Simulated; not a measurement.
A 48-atom cell of Sb on the Te site in monolayer 1H MoTe2, charge 0, off equilibrium (a step of a relaxation). Level of theory: PBE, PAW (plane waves to 420 eV). 3×3×1 Γ-centred k-points, spin-polarised from a moment of 1 μB. The relaxation began from host sites, with small random moves.

```
48
Lattice="14.221 0.000 0.000 -7.110 12.315 0.000 0.000 0.000 20.000" Properties=species:S:1:pos:R:3 pbc="T T T"
Mo    -0.040     2.073     9.960
Sb     1.780     1.024    11.868
Te     1.762     1.040     8.248
Mo    -1.778     5.133     9.991
Te    -0.035     4.153    11.797
Te     0.003     4.104     8.201
Mo    -3.549     8.211    10.006
Te    -1.786     7.184    11.808
Te    -1.782     7.192     8.191
Mo    -5.307    11.338     9.977
Te    -3.531    10.242    11.859
Te    -3.552    10.256     8.187
Mo     3.539     2.082    10.050
Te     5.336     1.016    11.749
Te     5.338     1.028     8.185
Mo     1.769     5.133    10.003
Te     3.607     4.080    11.826
Te     3.553     4.114     8.190
Mo    -0.003     8.207     9.992
Te     1.786     7.186    11.805
Te     1.778     7.193     8.194
Mo    -1.780    11.298    10.000
Te     0.001    10.254    11.808
Te    -0.001    10.260     8.200
Mo     7.103     2.053     9.995
Te     8.890     1.033    11.802
Te     8.884     1.030     8.200
Mo     5.341     5.131     9.996
Te     7.107     4.097    11.806
Te     7.104     4.105     8.186
Mo     3.548     8.216    10.001
Te     5.328     7.183    11.816
Te     5.340     7.188     8.194
Mo     1.780    11.296     9.995
Te     3.556    10.254    11.807
Te     3.546    10.262     8.194
Mo    10.671     2.050     9.993
Te    12.470     0.986    11.773
Te    12.434     1.024     8.190
Mo     8.891     5.126     9.993
Te    10.674     4.107    11.805
Te    10.660     4.106     8.199
Mo     7.113     8.205    10.007
Te     8.882     7.178    11.810
Te     8.886     7.192     8.195
Mo     5.337    11.297    10.002
Te     7.117    10.267    11.867
Te     7.114    10.267     8.199
```

Which atoms (counted from 1) feel the largest forces, and how much energy is released by the end of this relaxation?


| atom | Fx | Fy | Fz | size (eV/Å) |
|---|---|---|---|---|
| Mo10 | -0.33 | -0.84 | 0.79 | 1.20 |
| Mo13 | -0.03 | -0.17 | -1.08 | 1.10 |
| Te14 | -0.08 | 0.07 | 0.82 | 0.83 |
| Mo1 | 0.42 | -0.08 | 0.62 | 0.75 |
| Te47 | 0.19 | 0.15 | -0.66 | 0.70 |
| Te3 | 0.21 | 0.27 | -0.59 | 0.69 |
Relaxation lowers the energy by 0.29 eV.
